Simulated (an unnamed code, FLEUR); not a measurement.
A FLEUR input for a self-consistent single point of KHF₂ (I4/mcm, 8 atoms in the cell) (DFT, LDA (Vosko-Wilk-Nusair), all-electron FLAPW (FLEUR), scalar-relativistic valence):

Input of the input generator:

```
KHF2 FLAPW
&input film=f /
-2.7994550000 2.7994550000 3.3528350000
2.7994550000 -2.7994550000 3.3528350000
2.7994550000 2.7994550000 -3.3528350000
1.8897261246
1.0 1.0 1.0

8
19 0.7500000000 0.7500000000 -0.0000000000
19 0.2500000000 0.2500000000 0.0000000000
1 0.5000000000 -0.0000000000 0.5000000000
1 0.0000000000 0.5000000000 0.5000000000
9 0.3559400000 0.8559400000 0.2118800000
9 0.6440600000 0.1440600000 0.7881200000
9 0.8559400000 0.6440600000 0.5000000000
9 0.1440600000 0.3559400000 0.5000000000

&comp jspins=1 /
&exco xctyp='vwn' /
&kpt div1=7 div2=7 div3=7 /
&end /
```

```xml
<?xml version="1.0" encoding="UTF-8" standalone="no"?>
<fleurInput fleurInputVersion="0.39">
   <comment>
      KHF2 FLAPW                                                                                          
   </comment>
   <calculationSetup>
      <cutoffs Kmax="4.8" Gmax="14.4" GmaxXC="14.4" numbands="0"/>
      <scfLoop itmax="100" minDistance="0.00001" maxIterBroyd="40" imix="Anderson" alpha="0.05" precondParam="0.0" spinf="2.0"/>
      <coreElectrons ctail="T" frcor="F" kcrel="0" coretail_lmax="0"/>
      <xcFunctional name="vwn" relativisticCorrections="F"/>
      <magnetism jspins="1"/>
      <soc l_soc="F" theta="0.0" phi="0.0" spav="F"/>
      <expertModes spex="0" secvar="F"/>
      <geometryOptimization l_f="T" forcealpha="1.0" forcemix="BFGS" epsdisp="0.00001" epsforce="0.00001"/>
      <ldaU l_linMix="F" mixParam="0.05" spinf="1.0"/>
   </calculationSetup>
   <cell>
      <bzIntegration valenceElectrons="48.0" mode="hist" fermiSmearingEnergy="0.00183747">
         <kPointListSelection listName="default-1"/>
         <!-- k-points included here -->
         <xi:include xmlns:xi="http://www.w3.org/2001/XInclude" href="kpts.xml"> </xi:include>
      </bzIntegration>
      <!-- symmetry operations included here -->
      <xi:include xmlns:xi="http://www.w3.org/2001/XInclude" href="sym.xml"> </xi:include>
      <bulkLattice scale="1.0">
         <bravaisMatrix>
            <row-1>   -5.2902032481420926     5.2902032481420926     6.3359398909732398</row-1>
            <row-2>    5.2902032481420926    -5.2902032481420926     6.3359398909732398</row-2>
            <row-3>    5.2902032481420926     5.2902032481420926    -6.3359398909732398</row-3>
         </bravaisMatrix>
      </bulkLattice>
   </cell>
   <atomSpecies>
      <species name="Potassium (K)" element="K" atomicNumber="19">
         <mtSphere radius="2.63" gridPoints="925" logIncrement="0.013"/>
         <atomicCutoffs lmax="10" lnonsphr="8"/>
         <electronConfig flipSpins="F">
            <coreConfig>(1s1/2) (2s1/2) (2p1/2) (2p3/2)</coreConfig>
            <valenceConfig>(3s1/2) (3p1/2) (3p3/2) (4s1/2)</valenceConfig>
            <stateOccupation state="(4s1/2)" spinUp="0.5" spinDown="0.5"/>
         </electronConfig>
         <energyParameters s="4" p="4" d="3" f="4"/>
         <lo type="SCLO" l="0" n="3" eDeriv="0"/>
         <lo type="SCLO" l="1" n="3" eDeriv="0"/>
      </species>
      <species name="Hydrogen (H)" element="H" atomicNumber="1">
         <mtSphere radius="0.85" gridPoints="301" logIncrement="0.027"/>
         <atomicCutoffs lmax="6" lnonsphr="4"/>
         <electronConfig flipSpins="F">
            <coreConfig></coreConfig>
            <valenceConfig>(1s1/2)</valenceConfig>
            <stateOccupation state="(1s1/2)" spinUp="0.5" spinDown="0.5"/>
         </electronConfig>
         <energyParameters s="1" p="2" d="3" f="4"/>
      </species>
      <species name="Fluorine (F)" element="F" atomicNumber="9">
         <mtSphere radius="1.11" gridPoints="395" logIncrement="0.027"/>
         <atomicCutoffs lmax="6" lnonsphr="4"/>
         <electronConfig flipSpins="F">
            <coreConfig>(1s1/2)</coreConfig>
            <valenceConfig>(2s1/2) (2p1/2) (2p3/2)</valenceConfig>
            <stateOccupation state="(2p1/2)" spinUp="0.8333333333333" spinDown="0.8333333333333"/>
            <stateOccupation state="(2p3/2)" spinUp="1.6666666666667" spinDown="1.6666666666667"/>
         </electronConfig>
         <energyParameters s="2" p="2" d="3" f="4"/>
      </species>
   </atomSpecies>
   <atomGroups>
      <atomGroup species="Potassium (K)">
         <relPos label="                   1">-1.000/4.000 -1.000/4.000 .0000000000</relPos>
         <relPos label="                   2">1.000/4.000 1.000/4.000 .0000000000</relPos>
         <force calculate="T" relaxXYZ="TTT"/>
      </atomGroup>
      <atomGroup species="Hydrogen (H)">
         <relPos label="                   3">1.000/2.000 .0000000000 1.000/2.000</relPos>
         <relPos label="                   4">.0000000000 1.000/2.000 1.000/2.000</relPos>
         <force calculate="T" relaxXYZ="TTT"/>
      </atomGroup>
      <atomGroup species="Fluorine (F)">
         <relPos label="                   5">.3559400000 -.1440600000 .2118800000</relPos>
         <relPos label="                   6">-.3559400000 .1440600000 -.2118800000</relPos>
         <relPos label="                   7">-.1440600000 -.3559400000 1.000/2.000</relPos>
         <relPos label="                   8">.1440600000 .3559400000 1.000/2.000</relPos>
         <force calculate="T" relaxXYZ="TTT"/>
      </atomGroup>
   </atomGroups>
   <output dos="F" band="F" slice="F">
      <checks vchk="F" cdinf="F"/>
      <bandDOS minEnergy="-.5*Htr" maxEnergy="0.5*Htr" sigma="0.015" storeEVData="T"/>
      <vacuumDOS vacdos="F" integ="F" star="F" nstars="0" locx1="0.0" locy1="0.0" locx2="0.0" locy2="0.0" nstm="0" tworkf="0.0"/>
      <unfoldingBand unfoldBand="F" supercellX="1" supercellY="1" supercellZ="1"/>
      <plotting iplot="0" polar="F">
         <plot TwoD="T" vec1="  1.0  0.0  0.0" vec2="  0.0  1.0  0.0" vec3="  0.0  0.0  1.0" zero="  0.0  0.0  0.0" file="plot"/>
      </plotting>
      <chargeDensitySlicing numkpt="0" minEigenval="0.0" maxEigenval="0.0" nnne="0" pallst="F"/>
      <specialOutput eonly="F"/>
      <magneticCircularDichroism mcd="F" energyLo="-10.0" energyUp="0.0"/>
   </output>
  <!-- We include the file relax.xml here to enable relaxations (see documentation) -->
  <xi:include xmlns:xi="http://www.w3.org/2001/XInclude" href="relax.xml"> <xi:fallback/> </xi:include>
</fleurInput>
```

Translate this input to the unnamed code.

One input that does it (others would too):

Unnamed-code input:
```yaml
# KHF2
crystal:
  lattice:
    - [-2.79945500, 2.79945500, 3.35283500]
    - [2.79945500, -2.79945500, 3.35283500]
    - [2.79945500, 2.79945500, -3.35283500]
  atoms:
    - { symbol: K, position_ang: [0.00000000, 0.00000000, 5.02925250] }
    - { symbol: K, position_ang: [0.00000000, 0.00000000, 1.67641750] }
    - { symbol: H, position_ang: [0.00000000, 2.79945500, 0.00000000] }
    - { symbol: H, position_ang: [2.79945500, 0.00000000, 0.00000000] }
    - { symbol: F, position_ang: [1.99287603, -0.80657897, 3.35283500] }
    - { symbol: F, position_ang: [0.80657897, 3.60603397, -0.00000000] }
    - { symbol: F, position_ang: [0.80657897, 1.99287603, 3.35283500] }
    - { symbol: F, position_ang: [1.99287603, 0.80657897, -0.00000000] }
kpoints:
  mp_grid: { grid: [7, 7, 7] }
hamiltonian:
  xc: lda
  pseudopotentials: { kind: paw }
scf:
  occupations: { method: fermi_dirac, width: 0.05 }
output:
  forces: true
  eigenvalues: true
  stress: true
```

Basis settings and potentials, where a program has them, do not carry over. This input uses DFT, LDA (PW92), plane waves, PAW files made with PBE. LDA parametrisations can differ slightly between programs.

The starting cell comes from a database of computed structures (which also holds hypothetical and non-ambient phases and stackings), without a prior relaxation at this level.
